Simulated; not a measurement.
Start of a relaxation of (Sn)1/(CdTe)19 zinc blende (110) superlattice on Sn (the substrate's cell is 0.1 % off cubic on its mesh, so the two in-plane strains differ):

```
CELL_PARAMETERS angstrom
      4.71039     0.00000     0.00000
      0.00000     6.65201     0.00000
      0.00000     0.00000    46.76074
ATOMIC_POSITIONS crystal
  Sn 0.00000 0.00000 0.00000
  Sn 0.50000 0.25000 0.00000
  Cd 0.50000 0.50000 0.05017
  Te 0.00000 0.75000 0.05017
  Cd 0.00000 0.00000 0.10015
  Te 0.50000 0.25000 0.10015
  Cd 0.50000 0.50000 0.15014
  Te 0.00000 0.75000 0.15014
  Cd 0.00000 0.00000 0.20012
  Te 0.50000 0.25000 0.20012
  Cd 0.50000 0.50000 0.25010
  Te 0.00000 0.75000 0.25010
  Cd 0.00000 0.00000 0.30008
  Te 0.50000 0.25000 0.30008
  Cd 0.50000 0.50000 0.35006
  Te 0.00000 0.75000 0.35006
  Cd 0.00000 0.00000 0.40004
  Te 0.50000 0.25000 0.40004
  Cd 0.50000 0.50000 0.45002
  Te 0.00000 0.75000 0.45002
  Cd 0.00000 0.00000 0.50000
  Te 0.50000 0.25000 0.50000
  Cd 0.50000 0.50000 0.54998
  Te 0.00000 0.75000 0.54998
  Cd 0.00000 0.00000 0.59996
  Te 0.50000 0.25000 0.59996
  Cd 0.50000 0.50000 0.64994
  Te 0.00000 0.75000 0.64994
  Cd 0.00000 0.00000 0.69992
  Te 0.50000 0.25000 0.69992
  Cd 0.50000 0.50000 0.74990
  Te 0.00000 0.75000 0.74990
  Cd 0.00000 0.00000 0.79988
  Te 0.50000 0.25000 0.79988
  Cd 0.50000 0.50000 0.84986
  Te 0.00000 0.75000 0.84986
  Cd 0.00000 0.00000 0.89985
  Te 0.50000 0.25000 0.89985
  Cd 0.50000 0.50000 0.94983
  Te 0.00000 0.75000 0.94983
```

Method: PBE (plane waves to 420 eV, PAW). Spin–orbit coupling is left out. Its k-point mesh 7×5×1, Fermi–Dirac width 0.01 eV.

Held fixed: cell quantities a, b, angles; free forces relaxed under 0.02 eV/Å.

Question: What does it relax into, and how much energy is released?

Answer: The energy falls by 0.111 eV, and the end has space group Pmm2, which the start had and the run cannot lower.

```
CELL_PARAMETERS angstrom
      4.71039     0.00000     0.00000
      0.00000     6.65201     0.00000
      0.00000     0.00000    46.70834
ATOMIC_POSITIONS crystal
  Sn 0.00000 0.00335 0.00000
  Sn 0.50000 0.24515 0.00000
  Cd 0.50000 0.47919 0.04944
  Te 0.00000 0.74452 0.05049
  Cd 0.00000 0.00666 0.10049
  Te 0.50000 0.25269 0.10193
  Cd 0.50000 0.50384 0.15166
  Te 0.00000 0.75159 0.15035
  Cd 0.00000 0.00235 0.20044
  Te 0.50000 0.25020 0.20118
  Cd 0.50000 0.50258 0.25095
  Te 0.00000 0.75057 0.25046
  Cd 0.00000 0.00186 0.30041
  Te 0.50000 0.24986 0.30066
  Cd 0.50000 0.50195 0.35050
  Te 0.00000 0.74994 0.35033
  Cd 0.00000 0.00160 0.40023
  Te 0.50000 0.24960 0.40030
  Cd 0.50000 0.50163 0.45016
  Te 0.00000 0.74963 0.45012
  Cd 0.00000 0.00149 0.50000
  Te 0.50000 0.24951 0.50000
  Cd 0.50000 0.50163 0.54984
  Te 0.00000 0.74963 0.54988
  Cd 0.00000 0.00160 0.59977
  Te 0.50000 0.24960 0.59970
  Cd 0.50000 0.50195 0.64950
  Te 0.00000 0.74994 0.64967
  Cd 0.00000 0.00186 0.69959
  Te 0.50000 0.24986 0.69934
  Cd 0.50000 0.50258 0.74905
  Te 0.00000 0.75057 0.74954
  Cd 0.00000 0.00235 0.79956
  Te 0.50000 0.25020 0.79882
  Cd 0.50000 0.50384 0.84834
  Te 0.00000 0.75159 0.84965
  Cd 0.00000 0.00666 0.89951
  Te 0.50000 0.25269 0.89807
  Cd 0.50000 0.47919 0.95056
  Te 0.00000 0.74452 0.94951
```
